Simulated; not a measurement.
Input and output of a self-consistent single point for Be (P-1, 2 atoms in the cell) (unnamed code).

Computed with PBE (plane waves, PAW; the unnamed code).

The change in words: lattice scaled by 0.98. Reference geometry:
```
Be
1.0
    2.26478     0.00000     0.00000
   -1.13239     1.96136     0.00000
    0.00000     0.00000     3.57410
Be
2
Direct
  0.33279   0.66981   0.75034
  0.66721   0.33019   0.24966
```

Reference input (self-consistent single point, DFT, PBE, plane waves, default PAW files): kpoints.mp_grid.grid = 13 13 8; hamiltonian.xc = pbe; hamiltonian.pseudopotentials = {kind: paw} (the program's default PAW files); scf.occupations.method = gaussian; scf.occupations.width = 0.272 eV. This run's input differs from it in these lines:

```diff
@@ -3,5 +3,5 @@
   lattice:
-    - [2.264780, 0.000000, 0.000000]
-    - [-1.132390, 1.961357, 0.000000]
-    - [0.000000, 0.000000, 3.574100]
+    - [2.219484, 0.000000, 0.000000]
+    - [-1.109742, 1.922130, 0.000000]
+    - [0.000000, 0.000000, 3.502618]
   atoms:
```

The program printed (abridged):

```
SCF iter   1: F=—  HF=-185.505597 eV  |F-HF|=—  |Δ(HF+E_count)|=         —  Δρ=1.34e-3  dr2=1.80e-4  ethr=1.77e-3  ⟨swp⟩=5.1  Hψ=33774  notcnv=0
all-band conjugate gradients solve this SCF's bands
preconditioner: auto → none
SCF iter   2: F=—  HF=-185.505660 eV  |F-HF|=—  |Δ(HF+E_count)|=   6.22e-5  Δρ=8.29e-4  dr2=7.18e-5  ethr=4.50e-6  ⟨swp⟩=1.3  Hψ=9702  notcnv=0
   [... lines left out ...]
SCF iter   4: F=-185.505635 eV  HF=-185.505635 eV  |F-HF|=2.06e-9  |Δ(HF+E_count)|=   3.33e-7  Δρ=5.60e-6  dr2=4.87e-9  ethr=1.53e-9  ⟨swp⟩=2.2  Hψ=5317  notcnv=0
iter 5 did not close the SCF: its close was put off for the readings that it lacked (scf_convergence_deferred on its scf_iter line)
SCF iter   5: F=-185.505635 eV  HF=-185.505635 eV  |F-HF|=3.98e-10  |Δ(HF+E_count)|=   1.16e-9  Δρ=1.25e-6  dr2=5.35e-10  ethr=1.22e-10  ⟨swp⟩=1.7  Hψ=4748  notcnv=0
SCF iter   6: F=-185.505635 eV  HF=-185.505635 eV  |F-HF|=5.68e-13  |Δ(HF+E_count)|=  1.93e-10  Δρ=3.27e-7  dr2=8.82e-12  ethr=1.34e-11  ⟨swp⟩=1.0  Hψ=10916  notcnv=0
SCF 1 converged in 6 iterations: F = -185.505635 eV  dr2 = 8.82e-12
Free energy (F): -185.505635 eV
Internal energy: -185.499870 eV  (E = F + TS)
E sigma→0 (E₀):  -185.502752 eV
Entropy (-TS):   -0.005764 eV (-2.882 meV/atom)
Fermi energy:    8.507093 eV
--- Forces (eV/Å), atoms counted from 1 ---
  atom   1  Be     0.03607639    -0.04800592    -0.02179762
  atom   2  Be    -0.03607639     0.04800592     0.02179762
--- Stress (GPa, compression-positive) ---
        8.112954       0.281932      -0.003401
        0.281932       8.827415       0.004531
       -0.003401       0.004531       6.322736
  P = ⅓ Tr σ = 7.7544 GPa (77.544 kbar)
  The stress holds the Pulay correction. Without it, at fixed plane waves, as pw.x and ABINIT print it: P = 7.7094 GPa
```

The run converged in 6 iterations. Against the reference run the free energy rises by 10.2 meV/atom, the pressure goes from -0.41 to 7.75 GPa and the largest force goes from 0.058 to 0.064 eV/Å.

The starting cell comes from a database of computed structures (which also holds hypothetical and non-ambient phases and stackings), without a prior relaxation at this level. Its atoms were displaced at random from the sites of space group no. 194. For this run, on top of that: lattice scaled by 0.98. With a pressure of about 8 GPa the cell is away from its equilibrium volume at this level. The unnamed code's pressure includes its estimate of the finite-basis (Pulay) stress.

Keys are those of the unnamed code.
